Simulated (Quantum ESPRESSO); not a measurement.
**Sensitivity of a calculation on C (P-1, 2 atoms in the cell) to its settings**

```
C
1.0
    2.18163     0.00000     0.00000
   -1.09082     1.88935     0.00000
    0.00000     0.00000     3.54209
C
2
Direct
  0.34188   0.67541   0.24679
  0.65812   0.32459   0.75321
```

Base run A: PBE, SSSP 1.1.2 efficiency (PBE) pseudopotentials (Quantum ESPRESSO), self-consistent single point.

Its settings: ecutwfc = 45 Ry; ecutrho = 360 Ry; occupations = smearing; smearing = methfessel-paxton; degauss = 0.0036749 Ry; potentials = {C: C.pbe-n-kjpaw_psl.1.0.0.UPF}; K_POINTS = automatic 12 12 6 0 0 0; conv_thr = 1e-10 Ry; mixing_beta = 0.5.

The starting cell was generated: these elements placed on a structure prototype, without a prior relaxation; it need not be a known phase or ordering of this composition. Its atoms were displaced at random from the sites of space group no. 194. In the base run, with a pressure of about -7 GPa the cell is away from its equilibrium volume at this level.

ΔF is the free energy per atom less that of run A. A dash stands where there is no value to compare (another energy zero or no entropy term, no result, no spin, no clean gap, or a mesh too coarse for one). Absolute energies have different zeros for different potentials, functionals, Hubbard and dispersion terms and are not compared across them.

Run A gave: pressure (GPa) -7.23; largest force (eV/Å) 0.306; k-points 436; valence electrons 8.

Runs:
- B: smearing: methfessel-paxton → marzari-vanderbilt; degauss: 0.0036749 Ry → 0.02205 Ry
- C: input_dft: default → vdw-df-cx [vdW-DF-cx]
- D: nbnd: default → 68
- E: nosym: default → true
- F: 3 x 3 x 1 supercell at the zone centre alone; K_POINTS: automatic 12 12 6 0 0 0 → automatic 1 1 1 0 0 0
- G: degauss: 0.0036749 Ry → 0.02205 Ry; K_POINTS: automatic 12 12 6 0 0 0 → automatic 8 8 4 0 0 0
- H: K_POINTS: automatic 12 12 6 0 0 0 → automatic 8 8 4 0 0 0
- I: conv_thr: 1e-10 Ry → 1e-11 Ry
- J: ecutwfc: 45 Ry → 55 Ry; ecutrho: 360 Ry → 440 Ry; potentials: SSSP 1.1.2 precision (PBE)
- K: input_dft: default → vdw-df2 [vdW-DF2]

What does run K change against A?

The pressure goes from -7.23 to 20.43 GPa and the largest force goes from 0.306 to 0.316 eV/Å.

What does run J change against A?

The pressure goes from -7.23 to -7.36 GPa and the largest force moves little (0.306 to 0.304 eV/Å).

```json
[
 {"run": "A", "ΔF (meV/atom)": "0.00", "pressure (GPa)": "-7.23", "largest force (eV/Å)": "0.306", "k-points": "436", "valence electrons": "8"},
 {"run": "B", "ΔF (meV/atom)": "1.92", "pressure (GPa)": "-7.37", "largest force (eV/Å)": "0.254", "k-points": "436", "valence electrons": "8"},
 {"run": "C", "ΔF (meV/atom)": "–", "pressure (GPa)": "-8.01", "largest force (eV/Å)": "0.291", "k-points": "436", "valence electrons": "8"},
 {"run": "D", "ΔF (meV/atom)": "0.00", "pressure (GPa)": "-7.23", "largest force (eV/Å)": "0.306", "k-points": "436", "valence electrons": "8"},
 {"run": "E", "ΔF (meV/atom)": "0.00", "pressure (GPa)": "-7.23", "largest force (eV/Å)": "0.306", "k-points": "436", "valence electrons": "8"},
 {"run": "F", "ΔF (meV/atom)": "-87.6", "pressure (GPa)": "-4.41", "largest force (eV/Å)": "1.086", "k-points": "1", "valence electrons": "72"},
 {"run": "G", "ΔF (meV/atom)": "-4.5", "pressure (GPa)": "-6.28", "largest force (eV/Å)": "0.222", "k-points": "132", "valence electrons": "8"},
 {"run": "H", "ΔF (meV/atom)": "-3.6", "pressure (GPa)": "-6.19", "largest force (eV/Å)": "0.213", "k-points": "132", "valence electrons": "8"},
 {"run": "I", "ΔF (meV/atom)": "0.00", "pressure (GPa)": "-7.23", "largest force (eV/Å)": "0.306", "k-points": "436", "valence electrons": "8"},
 {"run": "J", "ΔF (meV/atom)": "–", "pressure (GPa)": "-7.36", "largest force (eV/Å)": "0.304", "k-points": "436", "valence electrons": "8"},
 {"run": "K", "ΔF (meV/atom)": "–", "pressure (GPa)": "20.43", "largest force (eV/Å)": "0.316", "k-points": "436", "valence electrons": "8"}
]
```
